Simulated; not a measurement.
A structure of fcc Pt (1 1 1) on rutile TiO2 (1 0 1) (film strained to the substrate, started from cuts of the bulks and a machine-learned relaxation; slabs Ti10O24 and Pt16, which can lie off the formulas) off equilibrium:

```xyz
50
Lattice="5.5087 0.0000 0.0553 0.0000 4.6435 -0.1628 -0.2155 -2.3965 24.8109" Properties=species:S:1:pos:R:3 pbc="T T T"
Ti     1.1730    -0.4551     2.8467
Ti     3.7926     1.7619     2.8377
O      4.2698     2.6168     1.0072
O      5.3315     0.5666     2.0881
O      1.3826     3.2175     0.7683
O      2.5403     0.7200     2.1544
Ti     2.7935    -0.3941     5.3978
Ti     0.0645     1.9968     5.1852
O      0.0706     2.8119     3.4641
O      1.2826     0.4952     4.5378
O      2.8007     3.2234     3.4805
O      4.0646     0.9377     4.5723
Ti     4.4650    -0.2486     7.8403
Ti     1.6209     2.0728     7.8133
O      1.6373     2.8535     5.9780
O      2.8355     0.5558     7.0457
O      4.3865     3.3388     5.9890
O      0.0861     1.0556     6.9985
Ti     0.4575    -0.1289    10.4181
Ti     3.2514     2.1105    10.2696
O      3.1910     2.9380     8.5039
O      4.4033     0.6738     9.5617
O      0.4308     3.4300     8.4486
O      1.6472     1.1445     9.5212
Ti     2.2351    -0.1801    12.8084
Ti     4.8563     2.2778    12.8393
O      4.7403     3.0734    11.0274
O      0.4597     0.8260    12.0172
O      1.9668     3.5010    10.9644
O      3.2386     1.1897    11.9969
O      0.6616     3.3618    13.4875
O      1.8642     0.9972    14.4717
O      3.4361     3.4140    13.4187
O      4.6088     1.2095    14.5739
Pt     0.4132     0.0013    15.3687
Pt     3.1729     1.1736    16.0979
Pt     4.4954     3.4252    16.9411
Pt     1.8167     3.4114    16.8991
Pt     0.3800    -1.0541    19.4507
Pt     3.1137    -1.0554    19.5191
Pt     4.5197     1.1919    18.4762
Pt     1.7458     1.1848    18.4174
Pt     0.3823     1.4140    20.9523
Pt     3.0852     1.3943    20.9783
Pt     4.5197    -0.7484    21.8928
Pt     1.6971    -0.9383    21.9893
Pt     0.1258    -0.8555    25.1038
Pt     3.0135    -0.4101    24.1559
Pt     4.3445     1.8091    23.3489
Pt     1.4903     1.8825    23.7920
```

Level of theory: PBE (plane waves to 420 eV, PAW). No spin–orbit coupling; the runs are not spin-polarised. Its k-point mesh 5×6×1, Fermi–Dirac width 0.05 eV.

**Question.** What forces act on the atoms (eV/Å, in the order given), and what is the pressure?

**Answer.** 
| atom | Fx | Fy | Fz |
|---|---|---|---|
| Ti1 | 0.703 | -0.223 | 0.761 |
| Ti2 | -0.194 | 0.303 | 0.428 |
| O3 | -0.023 | -0.255 | -0.684 |
| O4 | 0.089 | 0.281 | -0.898 |
| O5 | 0.513 | 0.042 | -0.259 |
| O6 | -0.209 | -0.040 | -0.188 |
| Ti7 | 0.010 | -0.012 | 0.344 |
| Ti8 | 0.126 | -0.043 | 0.418 |
| O9 | 0.009 | 0.088 | -0.115 |
| O10 | 0.024 | -0.248 | -0.282 |
| O11 | -0.111 | -0.058 | -0.084 |
| O12 | 0.040 | 0.214 | -0.481 |
| Ti13 | -0.001 | 0.007 | -0.033 |
| Ti14 | 0.012 | 0.022 | -0.118 |
| O15 | -0.166 | -0.105 | 0.034 |
| O16 | 0.149 | -0.178 | -0.164 |
| O17 | -0.086 | 0.111 | 0.006 |
| O18 | 0.069 | 0.127 | -0.027 |
| Ti19 | -0.110 | -0.056 | -0.419 |
| Ti20 | 0.005 | -0.038 | -0.343 |
| O21 | -0.185 | -0.171 | 0.186 |
| O22 | 0.188 | -0.124 | 0.012 |
| O23 | -0.074 | 0.158 | 0.074 |
| O24 | 0.096 | 0.103 | 0.042 |
| Ti25 | 0.316 | 0.182 | -0.377 |
| Ti26 | -0.884 | -0.369 | -0.553 |
| O27 | -0.030 | -0.129 | 0.233 |
| O28 | 0.023 | 0.124 | 0.165 |
| O29 | -0.101 | 0.244 | 0.390 |
| O30 | 0.058 | -0.063 | 0.079 |
| O31 | 0.319 | 0.913 | 1.136 |
| O32 | 0.823 | 0.244 | 0.482 |
| O33 | 0.248 | -0.091 | -0.001 |
| O34 | -0.807 | 0.422 | 0.274 |
| Pt35 | -0.090 | -0.749 | -0.783 |
| Pt36 | 0.181 | -0.069 | -1.004 |
| Pt37 | -0.463 | 0.003 | 0.358 |
| Pt38 | 0.279 | -0.105 | 0.410 |
| Pt39 | -0.088 | 0.135 | 0.346 |
| Pt40 | -0.004 | 0.001 | 0.087 |
| Pt41 | 0.133 | -0.101 | -0.392 |
| Pt42 | -0.091 | -0.101 | -0.186 |
| Pt43 | -0.040 | -0.182 | -0.016 |
| Pt44 | -0.146 | -0.035 | 0.107 |
| Pt45 | 0.139 | -0.009 | 0.269 |
| Pt46 | -0.076 | 0.049 | -0.363 |
| Pt47 | -0.618 | -0.099 | 0.090 |
| Pt48 | 0.114 | 0.138 | 0.482 |
| Pt49 | -0.165 | 0.123 | 0.395 |
| Pt50 | 0.096 | -0.381 | 0.165 |

Pressure: -0.55 GPa.
